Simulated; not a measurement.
System: MgO₂H₂ (P-3m1, No. 164). Method: G0W0@HSE06 (plane waves, hard PAW, contour deformation).

The cell has the measured lattice parameters. Conventional cell: a = 3.1420 Å, b = 3.1420 Å, c = 4.7660 Å, α = 90.00°, β = 90.00°, γ = 120.00°.

The quasiparticle gap at Γ at a fixed k mesh 3×3×2:

| response cutoff | value (eV) |
|---|---|
| 250 eV, 672 empty bands | 8.250 |
| 300 eV, 883 empty bands | 8.292 |
| 400 eV, 1360 empty bands | 8.342 |
| 500 eV, 1900 empty bands | 8.366 |

Q: Taking the value to converge with the response cutoff E as E^(−3/2), extrapolate from the last two rows.

A: With y = y∞ + c/w and weights w = 8000 and 11180 for the last two rows, y∞ = (w2 y2 − w1 y1)/(w2 − w1) = (11180 × 8.366 − 8000 × 8.342)/3180 = 8.426 eV, which lies 0.060 beyond the last row. Successive pairs of rows give 8.426, 8.435, 8.426. The limit also hangs on the law assumed, so its last digits aren't firm.

The other settings are not extrapolated, so this is the limit in one setting alone.

Note: GW on a hybrid start was not checked against another program.
